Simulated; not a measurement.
Consider GaAs in the zinc blende structure (space group F-43m, No. 216; a = 5.6590 Å). Axes: x, y, z lie along the cube axes.

All numbers come from PBEsol (PAW; 420 eV plane waves; spin-orbit coupling left out).

A first run, uniaxial strain ε_xx = −0.48 %, gives secant values C11 ≈ 110 GPa and C12 ≈ 50 GPa from its stress. A second run applies uniaxial stress, 2 GPa tension along z.

What does linear elasticity predict for Young's modulus in the second run, and what does the run give?

Linear elasticity: (C11 − C12)(C11 + 2 C12)/(C11 + C12) = 79 GPa. The run gives 82 GPa; any difference comes from nonlinear terms at these strains and numerical noise.

Beyond what the load breaks, stability against distortions was not tested.
